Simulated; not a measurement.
ZrAu2 (I4/mmm, No. 139; cell taken from a computed entry) was calculated with PBE (plane waves, PAW).

Run with plane-wave cutoff 500 eV, scalar-relativistic PAW data made under PBE.

Computed at the level's own relaxed cell.

### Question
Estimate the volume per atom, equilibrium lattice constant a and c axis length that the calculation returns.

### Answer

- volume per atom = 19.08 Å³/atom
- equilibrium lattice constant a = 3.596 Å
- c axis length = 8.851 Å

Note: the relaxation could not lower the start's symmetry, so the cell can be a saddle point above a distorted one.

Spin–orbit coupling is not included; it can shift volumes and moduli of such heavy elements.

Computed values are for the static lattice.

Computing time: around 11 core-minutes (rough).
